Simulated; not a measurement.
Start from TaS2 in the CdI2 type structure (space group P-3m1, No. 164; a = 3.329 Å, c = 5.785 Å; layered, stacked along the Cartesian z axis).

(Cell as relaxed with PBE-D3(BJ).)

Levels (PAW): PBE-D3(BJ) (420 eV, no spin-orbit coupling); r2SCAN+rVV10 (500 eV, scalar-relativistic without spin-orbit coupling).

Each level relaxes its own structure.

| base | PBE-D3(BJ) | r2SCAN+rVV10 |
|---|---|---|
| volume per atom | 18.51 Å³ | 19.48 Å³ |
| lattice parameter a | 3.329 Å | 3.366 Å |
| band gap | zero | zero |

It is then changed as follows: a hydrostatic pressure of 15 GPa.

| quantity | PBE-D3(BJ) | r2SCAN+rVV10 |
|---|---|---|
| lattice parameter a | 3.190 Å | 3.232 Å |
| c/a ratio | 1.660 | 1.660 |

PBE-D3(BJ)'s lattice parameter a lies 0.042 Å below r2SCAN+rVV10's (1.3 %); the two agree on the c/a ratio. Neither level is exact; r2SCAN+rVV10 is the comparison here, not a measurement.

Load acts through the strain it causes; cell and atoms are relaxed under it. These are undistorted three-atom cells: they cannot hold the charge-density wave that 1T-TaS2 forms, which makes it insulating at low temperature, so the zero gap belongs to the undistorted structure only. Whether these cells are dynamically stable was not tested. No other phases were tried under pressure. The final runs are not spin-polarised. An odd electron count without spin: TaS2.
